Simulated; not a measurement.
Output of an unnamed-code run (abridged):

```
WARN basis.ecutwfc = 420 eV, the default
WARN dft: RAYON_NUM_THREADS=1 ignored (pool sized by the plan → 1); use --threads N
Pseudopotentials: kind: paw
Pseudopotential: Cu, paw, valence charge 19
Pseudopotential: Au, paw, valence charge 19
Crystal: 4 atoms, lattice volume = 55.181 Å³
Basis set: ecut = 420 eV, 1045 PW (Γ), exchange–correlation on 54×54×54 points (8 copies of the dense FFT grid, shifted against one another)
Bands: 46, of which v1, the nominal top of the filled ones, is band 38 counted from 1 (37 counted from 0)
Symmetry: 48 space group operations
Space group: Pm-3m (ITA 221), of the structure as read, at distance tolerance 3.8e-5 Å
k-points: 35 of 729
Initial density: superposition of atomic densities (chi_scale 0.1, normalization cell, long waves kept (reshape's long-wave potential 0.00 eV rms))
Initial wavefunctions: pseudopotential atomic-orbital guess
Eigensolver: davidson
Functional: x = pbe(κ = 0.804, μ = 0.2195149727645171), c = pbe(β = 0.06672455060314922)
SCF iter   1: F=—  HF=-33032.582067 eV  |F-HF|=—  |Δ(HF+E_count)|=         —  Δρ=1.86e-1  dr2=3.32e1  ethr=3.10e-3  ⟨swp⟩=4.9  Hψ=4913  notcnv=0
all-band conjugate gradients solve this SCF's bands
preconditioner: auto → Kerker (q_TF=auto, 2.878 Å⁻¹)
SCF iter   2: F=—  HF=-33028.900469 eV  |F-HF|=—  |Δ(HF+E_count)|=    3.68e0  Δρ=1.01e-1  dr2=1.06e1  ethr=3.10e-3  ⟨swp⟩=2.0  Hψ=2965  notcnv=0  defer=77
SCF iter   3: F=—  HF=-33027.107448 eV  |F-HF|=—  |Δ(HF+E_count)|=    1.79e0  Δρ=2.30e-2  dr2=6.09e-1  ethr=3.10e-3  ⟨swp⟩=2.3  Hψ=2824  notcnv=0  defer=79
SCF iter   4: F=—  HF=-33026.962919 eV  |F-HF|=—  |Δ(HF+E_count)|=   1.45e-1  Δρ=1.31e-2  dr2=8.75e-2  ethr=8.02e-4  ⟨swp⟩=2.1  Hψ=2450  notcnv=0  defer=79
SCF iter   5: F=—  HF=-33026.952418 eV  |F-HF|=—  |Δ(HF+E_count)|=   1.05e-2  Δρ=6.00e-3  dr2=1.56e-2  ethr=1.15e-4  ⟨swp⟩=2.0  Hψ=2235  notcnv=0  defer=79
SCF iter   6: F=—  HF=-33026.945565 eV  |F-HF|=—  |Δ(HF+E_count)|=   6.85e-3  Δρ=2.62e-3  dr2=5.44e-3  ethr=2.06e-5  ⟨swp⟩=2.0  Hψ=2224  notcnv=0  defer=79
SCF iter   7: F=—  HF=-33026.944073 eV  |F-HF|=—  |Δ(HF+E_count)|=   1.49e-3  Δρ=8.45e-4  dr2=9.44e-4  ethr=7.16e-6  ⟨swp⟩=2.4  Hψ=2153  notcnv=0  defer=79
SCF iter   8: F=—  HF=-33026.943775 eV  |F-HF|=—  |Δ(HF+E_count)|=   2.98e-4  Δρ=1.90e-4  dr2=2.45e-5  ethr=1.24e-6  ⟨swp⟩=1.9  Hψ=2116  notcnv=0  defer=79
SCF iter   9: F=—  HF=-33026.943758 eV  |F-HF|=—  |Δ(HF+E_count)|=   1.68e-5  Δρ=6.43e-5  dr2=3.46e-6  ethr=3.22e-8  ⟨swp⟩=1.3  Hψ=1660  notcnv=0  defer=79
SCF iter  10: F=-33026.943757 eV  HF=-33026.943757 eV  |F-HF|=8.17e-9  |Δ(HF+E_count)|=   9.27e-7  Δρ=1.23e-5  dr2=7.33e-8  ethr=1.32e-10  ⟨swp⟩=9.0  Hψ=7516  notcnv=0
SCF 1 converged in 10 iterations: F = -33026.943757 eV  dr2 = 7.33e-8
SCF converged after 10 iterations
Free energy (F): -33026.943757 eV
Harris-Foulkes:  -33026.943757 eV  (|F-HF|=8.17e-9)
Internal energy: -33026.907252 eV  (E = F + TS)
E sigma→0 (E₀):  -33026.925505 eV
Entropy (-TS):   -0.036505 eV (-9.126 meV/atom)
Fermi energy:    16.695447 eV
--- Per-component energies (eV) ---
  E_band       = -1355.780823
  E_kinetic    = 1357.167344
  E_local      = -15741.627587  (includes V_loc(G=0)·N_el)
  E_nonlocal   = 2775.422750
  E_hartree    = 6703.639764
  E_xc         = -420.374419
  E_vxc        = -526.215647  (∫ρ·V_xc dr)
  E_paw        = -15180.689154  (= ΣΔE_a)
  E_vpaw       = -2627.830812  (= ΣTr[D̂ρ^β])
  E_aug_tail   = 0.004725  (compensation charges beyond the density's cutoff)
  E_ewald      = -12520.450675
  E_smearing   = -0.036505  (= −TS)
  E_closure    = -0.000000  (closes the sum)
  Σ components = -33026.943757   (vs F -33026.943757, Δ=0.00e0)
--- Forces (eV/Å), atoms counted from 1 ---
  atom   1  Cu     0.00000000     0.00000000    -0.00000000
   [... zero for the other atoms too ...]
  max |Σ_I F_I| component: 1.61e-27 eV/Å
--- Stress (GPa, compression-positive) ---
       -2.837861       0.000000       0.000000
        0.000000      -2.837861       0.000000
        0.000000      -0.000000      -2.837861
  P = ⅓ Tr σ = -2.8379 GPa (-28.379 kbar)
  The stress holds the Pulay correction. Without it, at fixed plane waves, as pw.x and ABINIT print it: P = -2.9488 GPa
--- Band table (eV; the first three rows and the last of 35) ---
  k-point 0: bands = ["-95.6009", "-95.5943", "-95.5943", "-89.2628", "-52.9984", "-52.9984", "-52.9984", "-52.9742", "-52.9742", "-52.9742", "-52.9592", "-52.9592", "-52.9592", "-40.5956", "-40.5956", "-40.5956", "7.4142", "10.6329", "10.6329", [...]
  k-point 1: bands = ["-95.6007", "-95.5945", "-95.5943", "-89.2628", "-52.9977", "-52.9977", "-52.9972", "-52.9743", "-52.9743", "-52.9742", "-52.9604", "-52.9597", "-52.9597", "-40.5959", "-40.5956", "-40.5956", "7.5574", "10.6852", "10.6987", [...]
  k-point 2: bands = ["-95.6002", "-95.5950", "-95.5944", "-89.2628", "-52.9959", "-52.9959", "-52.9939", "-52.9749", "-52.9749", "-52.9743", "-52.9638", "-52.9610", "-52.9610", "-40.5969", "-40.5956", "-40.5956", "7.9757", "10.8249", "10.8547", [...]
  k-point 34: bands = ["-95.5966", "-95.5964", "-95.5964", "-89.2628", "-53.0099", "-52.9931", "-52.9930", "-52.9930", "-52.9627", "-52.9627", "-52.9609", "-52.9609", "-52.9609", "-40.5979", "-40.5979", "-40.5979", "10.5655", "10.6074", "10.6074", [...]
```

The structure:

```
CELL_PARAMETERS angstrom
      3.80711     0.00000     0.00000
      0.00000     3.80711     0.00000
      0.00000     0.00000     3.80711
ATOMIC_POSITIONS crystal
  Cu 0.00000 0.50000 0.50000
  Cu 0.50000 0.00000 0.50000
  Cu 0.50000 0.50000 0.00000
  Au 0.00000 0.00000 0.00000
```

### Question
Write an input that gives this output.

### Answer
Other spellings and defaults could give the same log, and not every line can be read from it. The input that was run (DFT, PBE, plane waves, PAW files):

Unnamed-code input:
```yaml
crystal:
  lattice:
    - [3.80710900, 0.00000000, 0.00000000]
    - [0.00000000, 3.80710900, 0.00000000]
    - [0.00000000, 0.00000000, 3.80710900]
  atoms:
    - { symbol: Cu, position_ang: [0.00000000, 1.90355450, 1.90355450] }
    - { symbol: Cu, position_ang: [1.90355450, 0.00000000, 1.90355450] }
    - { symbol: Cu, position_ang: [1.90355450, 1.90355450, 0.00000000] }
    - { symbol: Au, position_ang: [0.00000000, 0.00000000, 0.00000000] }
kpoints:
  mp_grid: { grid: [9, 9, 9] }
hamiltonian:
  xc: pbe
  pseudopotentials: { paw: { folder: ./paw }, kind: paw }
scf:
  occupations: { method: gaussian, width: 0.272 }
output:
  forces: true
  eigenvalues: true
  stress: true
```

The starting cell comes from a database of computed structures (which also holds hypothetical and non-ambient phases and stackings), without a prior relaxation at this level. Its lattice was rescaled by a random factor within 2.5 % of one. Spin-orbit coupling is off. Spin polarisation is off. The unnamed code's pressure includes its estimate of the finite-basis (Pulay) stress.

The unnamed code is a first-principles code.
